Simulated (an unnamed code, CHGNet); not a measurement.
For ZnSnP₂ (model structure, started from the chalcopyrite type, I-42d, No. 122, 8 atoms in the cell), the machine-learned potential CHGNet-r²SCAN (trained on r²SCAN data) gives:

| Item | Value |
|---|---|
| lattice constant a | 5.639 Å |
| lattice parameter c | 11.379 Å |

### Question
What does r²SCAN in the unnamed code (PAW) give for the same quantities?

### Answer

- lattice constant a: 5.651 Å (goes up by 0.2 %)
- lattice parameter c: 11.327 Å (shrinks by 0.5 %)

Changes are worked out from the printed values.

Unless a cell is named, each level is at its own relaxed cell (CHGNet-r²SCAN 22.61, r²SCAN 22.61 Å³/atom).

The unnamed code's density-functional and Hartree–Fock values are scalar-relativistic unless marked +SOC, with PAW data made under PBE.

A model structure was made by putting elements into a prototype or built by hand; it is no filed structure, need not be a known phase, and can be a saddle point held by its symmetry.

The unnamed code is a quantum-chemistry and plane-wave program.
